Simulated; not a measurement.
CrGe (P2₁3, No. 198, 8 atoms in the cell; start mp-20861)

Computed with r²SCAN-D4 (PAW).

Settings: plane-wave cutoff 500 eV, 8×8×8 k mesh, Fermi–Dirac smearing 0.05 eV, spin-polarised start, scalar-relativistic PAW data made under PBE.

Cell (relaxed at this level):

CrGe is modelled in the cubic space group P2₁3 (No. 198), Pearson symbol cP8. Cell: a = b = c = 4.790 Å, α = β = γ = 90.00°. Cr on 4a is surrounded by 4 Ge at 2.458–2.497 Å and 3 Ge at 2.679 Å and 6 Cr at 2.938 Å. Ge on 4a has 4 Cr at 2.458–2.497 Å and 3 Cr at 2.679 Å and 6 Ge at 2.968 Å. (Neighbours: up to the widest gap in distance over summed covalent radii, below 1.35, at either atom; cation-cation and far metal-metal contacts left out.)

```
Property  Result
--------  ------
band gap    none
```

Note: the cell was relaxed in a ferromagnetic state, with about 1.9 μB on each Cr; this order was assumed, not searched for or taken from measurement; a distance lies near a switch of the dispersion term, which can move the cell; the relaxation could not lower the start's symmetry, so the cell can be a saddle point above a distorted one.

Spin–orbit coupling is not included.

A start named mp-… is a Materials Project structure, which need not be a measured phase.
